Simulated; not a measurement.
Cl on the 1x1 (111) surface of fcc Al, one in a 1x1 cell, energies for each (7.1 Å²). Energies are against ½ Cl2(g), without zero-point or thermal terms; each row is named by its start.

Method: PBE (plane waves to 420 eV, PAW). The slab is only four Al layers thick, with the lower two held fixed, so small differences between the hollows may change on a thicker slab; the question is about this slab.

Which site binds most strongly?
(A) top Al
(B) hollow Al-Al-Al over Al at depth 4.6 Å
(C) hollow Al-Al-Al over Al at depth 2.3 Å

B, hollow Al-Al-Al over Al at depth 4.6 Å. Adsorption energies: hollow Al-Al-Al over Al at depth 4.6 Å -0.88 eV; hollow Al-Al-Al over Al at depth 2.3 Å -0.83 eV; top Al -0.71 eV.
